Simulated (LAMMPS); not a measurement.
Cu (fcc) with 50 % of Cu sites Ni at 1470 K and zero pressure, started from the melt, with several potentials, in cells of their own sizes.

Interatomic potentials used:
- EAM-type CuNi.eam.alloy: classical MD, pair style eam/alloy, file CuNi.eam.alloy (LAMMPS); Onat and Durukanoglu, J Phys Cond Matt, 26, 035404 (2014)
- EAM-type smf7: classical MD, pair style eam, the elements' _smf7.eam files (smf7) (LAMMPS); Foiles, Phys Rev B 32, 7685 (1985)
- EAM-type universal-3 set of Foiles, Baskes and Daw: classical MD, pair style eam, the elements' _u3.eam files (universal-3 set of Foiles, Baskes and Daw) (LAMMPS); Foiles et al, Phys Rev B, 33, 7983 (1986)

```tsv
potential	state	volume	first peak of g(r), Cu-Ni	coordination number of Cu by Ni	self-diffusion coefficient of Cu (not corrected for cell size)	mean phonon frequency	rough cost (ms per atom and simulated ps)
EAM-type CuNi.eam.alloy	liquid	13.0612 ± 0.0006 Å³/atom	2.50 Å, height 2.8	6.71 (counted to 3.50 Å)	(2.90 ± 0.03) × 10^-5 cm²/s	4.8 THz	1 to 3
EAM-type smf7	liquid	13.414 ± 0.002 Å³/atom	2.50 Å, height 2.6	6.15 (counted to 3.50 Å)	(3.13 ± 0.03) × 10^-5 cm²/s	4.8 THz	0.3 to 1
EAM-type universal-3 set of Foiles, Baskes and Daw	liquid	13.068 ± 0.001 Å³/atom	2.47 Å, height 2.8	6.42 (counted to 3.46 Å)	(2.97 ± 0.08) × 10^-5 cm²/s	4.8 THz	1 to 3
```

Costs are rough: whole-run CPU time with set-up and analysis, from shared machines, in bands a factor of about three wide.

Caution: a run this short can hold a crystal over, or a liquid under, the potential's own melting point, which these runs don't give.

States go by the mean squared displacement: a species diffuses where it passes 1.5 Å², still rises and gives D over 1e-6 cm²/s; a crystal has left its structure where atoms lie 0.35 Å off their sites on average or a cubic box changes its shape by 3 %, or the axial ratios of another lie 8 % off the starting cell's, which the potential's own relaxation can also do.

Errors of D are the spread over four groups of atoms in one short run; a floor of about 5 %, a picked value, is safer.

Errors shown are sampling errors alone.
